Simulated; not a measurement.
# MoSi2 (model structure, started from the CrSi2 type, P6₂22, No. 180, 9 atoms in the cell): properties by level of theory

```tsv
level (code)	lattice constant a (Å)	c axis length (Å)
PBE	4.613	6.609
PBEsol	[?]	6.567
PBE-D3(BJ)	4.558	6.545
```

### Question
Some entries are withheld; supply them.

### Answer

- PBEsol, lattice constant a (Å): 4.574

The program's density-functional and Hartree–Fock values are scalar-relativistic unless marked +SOC, with PAW data made under PBE.

The computed numbers hold no vibrational or temperature effects.

A model structure was made by putting elements into a prototype or built by hand; it is no filed structure, need not be a known phase, and can be a saddle point held by its symmetry.
